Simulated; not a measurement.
Base system: YB6 (space group Pm-3m, No. 221; a = 4.076 Å).

Level of theory: PBEsol, no spin-orbit coupling.

Base values:

```
Property    Value
--------  -------
Pressure  0.0 GPa
```

One thing is altered: every lattice vector is stretched by 1.73 %, atoms relaxed at fixed cell.

### Question
How does this affect the energy relative to the base and pressure?

### Answer
The energy grows by 14 meV/atom; the pressure goes from zero to -8.3 GPa.

The cells carry an imposed strain or load. Stability against distortions was not tested. The final runs are not spin-polarised. An odd electron count without spin: YB6.
